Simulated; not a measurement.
## ScCuO2: transverse stress against strain

ScCuO2 (P6_3/mmc, 12.531 Å³/atom and stress up to 0.01 GPa in the relaxed cell, c along z) under a strain ε along a direction in the basal plane (axis x), the other axes held. PBEsol in a plane-wave DFT program (PAW, default set), 420 eV, 12×12×3 Γ-centred mesh, Fermi-Dirac smearing 0.05 eV; ions are relaxed, or left where forces stay under 0.02 eV/Å, within the symmetry of each cell. Stress is positive for a compressed cell.

Here s stands for strain and y for stress zz.

```csv
strain (%),stress zz (GPa)
-3.00,?
-1.50,1.71
-0.75,0.84
0.00,0.00
0.75,-0.80
1.50,-1.57
```

Using a straight line, estimate the missing y at s = -3.00 from the other rows, showing the fit.

Means: s 0, y 0.036. About the means, the sum of products is -6.1500 and the sum of squares of s is 5.6250; the slope is their ratio. Least squares gives y = 0.036 - 1.0933·s. Residuals (row less fit): 0.034, -0.016, -0.036, -0.016, 0.034; standard error 0.037 (degrees of freedom: 3). The slope gives the elastic constant C13 = 109 ± 2 GPa (± standard error of the fit, which holds the terms cut off). At the withheld row, y = 0.036 - 1.0933 × (-3.00) = 3.316 GPa. The calculation gives 3.57 GPa, 0.254 GPa above the prediction (4.9 % of the range of y in the table). The row lies outside the fitted rows, so this is an extrapolation. From the scatter of the fitted rows alone, a prediction at this place has a standard error of 0.062 GPa, so the miss is 4.1 times that.

A polynomial of degree 2 through the 8 other runs of the series gives 3.57 there, so most of the miss is curvature that the fit leaves out. The start is a measured cell from the literature; how it stands against other phases or cation orders wasn't checked. Rows are the converged runs of the series near zero and its far end, less any whose ions stayed unrelaxed beside relaxed ones; series whose fitted rows scatter by over a few per cent of the range, as at a crossing or softening among them, aren't shown in this form. Most that stay on the fit to the last digits aren't either.
